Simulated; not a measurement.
Step 2 of the relaxation of Pb on the Si site in silicon, charge 0: positions (Å) and forces (eV/Å). Computed with PBE, PAW (plane waves to 420 eV). 2×2×2 shifted k-points, no spin polarisation. The relaxation began from host sites, with small random moves.

```
64
Lattice="10.9400 0.0000 0.0000 0.0000 10.9400 0.0000 0.0000 0.0000 10.9400" Properties=species:S:1:pos:R:3:forces:R:3 pbc="T T T"
Pb     0.0416     0.0015    -0.0274   -0.0472    0.1093    0.1038
Si    -0.0172     2.7694     2.7886    0.0999   -0.0146   -0.1421
Si     1.4674     1.4765     1.5036    0.1195    0.2481    0.1081
Si     1.3742     4.1147     4.1188   -0.0850    0.0862    0.0876
Si     2.7630     0.0153     2.7872    0.0576   -0.1494   -0.1174
Si     2.7342     2.7661     0.0064    0.2208   -0.0871    0.0673
Si     4.1185     1.3772     4.1192    0.0834    0.0138    0.1058
Si     4.1119     4.1098     1.3671    0.0388    0.0971   -0.1394
Si    -0.0074    -0.0023     5.4737    0.0403   -0.0095    0.0156
Si    -0.0053     2.7407     8.1658    0.0125    0.2987    0.0588
Si     1.3678     1.3616     6.8369   -0.0182   -0.0483   -0.1150
Si     1.3636     4.1005     9.5706   -0.1343   -0.0188   -0.0940
Si     2.7593    -0.0119     8.1592    0.0374   -0.0276    0.2414
Si     2.7379     2.7414     5.4796    0.0083   -0.0474   -0.0143
Si     4.0937     1.3689     9.5736   -0.0931   -0.0376    0.0044
Si     4.1105     4.1021     6.8421   -0.0037   -0.0071    0.0037
Si     0.0003     5.4670     0.0016    0.0127    0.0385   -0.0130
Si     0.0196     8.1865     2.7394   -0.3024    0.0394    0.1914
Si     1.3722     6.8316     1.3760   -0.0427   -0.1499   -0.0618
Si     1.3674     9.5723     4.1107   -0.0360    0.0344   -0.0319
Si     2.7433     5.4671     2.7381   -0.0305   -0.0268    0.0155
Si     2.7644     8.1664     0.0325    0.1257    0.0133   -0.2663
Si     4.1045     6.8359     4.1023   -0.0193   -0.0017    0.0335
Si     4.1046     9.5793     1.3724   -0.0539    0.0832    0.0910
Si    -0.0046     5.4718     5.4701    0.0283    0.0390   -0.0175
Si    -0.0114     8.1485     8.1876    0.1213    0.2128   -0.0946
Si     1.3727     6.8253     6.8318   -0.0721   -0.1368   -0.1065
Si     1.4874     9.4319     9.4659    0.2288   -0.1597   -0.3092
Si     2.7406     5.4625     8.2056   -0.0290    0.0350    0.0222
Si     2.7344     8.2025     5.4670    0.0047   -0.0388    0.0380
Si     4.1134     6.8237     9.5720    0.0370   -0.0051    0.1106
Si     4.1119     9.5624     6.8238    0.1465    0.0753   -0.1225
Si     5.4643    -0.0014    -0.0055    0.0264    0.0197   -0.0005
Si     5.4694     2.7402     2.7301    0.0062   -0.0536    0.0157
Si     6.8335     1.3616     1.3679    0.0724    0.0275   -0.0571
Si     6.8330     4.1023     4.1002    0.0377   -0.0217    0.0028
Si     8.1650    -0.0127     2.7732    0.1404    0.1214   -0.0904
Si     8.2031     2.7590    -0.0004   -0.3320    0.0748    0.1336
Si     9.5644     1.3674     4.1157   -0.0706   -0.1024   -0.0337
Si     9.5704     4.1089     1.3713    0.0696    0.0047    0.0534
Si     5.4709     0.0014     5.4698    0.0425   -0.0223    0.0513
Si     5.4721     2.7316     8.2090   -0.0219   -0.0088    0.0095
Si     6.8323     1.3683     6.8350   -0.0419   -0.2130    0.0167
Si     6.8337     4.1077     9.5683   -0.0451    0.0463    0.1435
Si     8.1816    -0.0255     8.1991    0.0059    0.3811   -0.0797
Si     8.1951     2.7330     5.4716    0.0070    0.0575    0.0219
Si     9.4751     1.4855     9.4810   -0.2073   -0.1387   -0.4093
Si     9.5623     4.1139     6.8247    0.1222    0.0075   -0.0539
Si     5.4757     5.4721    -0.0013    0.0319   -0.0466    0.0284
Si     5.4651     8.2026     2.7354    0.0292    0.0379    0.0280
Si     6.8307     6.8305     1.3795   -0.0951   -0.0689   -0.1395
Si     6.8268     9.5600     4.1182   -0.1445    0.0382    0.0949
Si     8.1997     5.4726     2.7381    0.0233   -0.0273    0.0250
Si     8.1925     8.1812     0.0184   -0.1270    0.0101   -0.0993
Si     9.5678     6.8348     4.1051    0.1913   -0.0041    0.0255
Si     9.4842     9.5007     1.4528   -0.1688   -0.3169    0.3558
Si     5.4737     5.4688     5.4708   -0.0407    0.0049   -0.0116
Si     5.4725     8.2019     8.2043   -0.0497   -0.0332   -0.0022
Si     6.8377     6.8328     6.8384    0.0088    0.0323    0.0093
Si     6.8343     9.5629     9.5749   -0.0089   -0.0568    0.1638
Si     8.2031     5.4711     8.2059   -0.0233   -0.0514   -0.0119
Si     8.2041     8.2020     5.4761    0.0310    0.0013   -0.0016
Si     9.5641     6.8311     9.5750    0.0016   -0.0689    0.1576
Si     9.5723     9.5703     6.8458    0.0730   -0.0883    0.0009
```

The cell's energy here lies 0.089 eV above the relaxed end, reached after 4 steps.
